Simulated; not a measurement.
## Point defects in MgS

The reference is an 8-atom supercell of MgS in the rock salt structure (space group Fm-3m, No. 225; a = 5.203 Å) at its relaxed geometry.

One neutral defect a cell, atoms relaxed at fixed cell.

All numbers come from DFT with r2SCAN, PAW potentials and a 500 eV plane-wave cutoff, without spin-orbit coupling.

| change | pressure | largest displacement of a host atom from its site in the perfect cell |
|---|---|---|
| perfect supercell | 0.0 GPa | – |
| Mg on a S site (antisite), symmetric start | 8.1 GPa | 0.00 Å |
| S vacancy, symmetric start | -2.6 GPa | 0.00 Å |
| S on a Mg site (antisite) | ? | 0.00 Å |
| H interstitial (started 2.25 Å from the nearest host atom), symmetric start | 2.3 GPa | 0.07 Å |
| Mg vacancy | ? | 0.00 Å |

Some entries are withheld; estimate them.


- S on a Mg site (antisite), pressure: -0.3 GPa
- Mg vacancy, pressure: -1.7 GPa

The defect cells were run spin-polarised from one set of starting moments each; other magnetic states of the defects were not ruled out. The cell is small, so the values are those of an ordered compound at a high defect concentration; dilute-limit values will differ. In particular, the neighbours of a vacancy or antisite lie midway between two of its periodic images, so the displacements of 0.00 Å follow from the cell's symmetry and don't show that such defects leave their surroundings unrelaxed. A case with no gap was solved on a k-mesh chosen for an insulator, which is coarse for it. Defects with a symmetric start kept the site's symmetry and may sit on a saddle; the others started slightly shaken. Seeded moments were not kept for S vacancy.
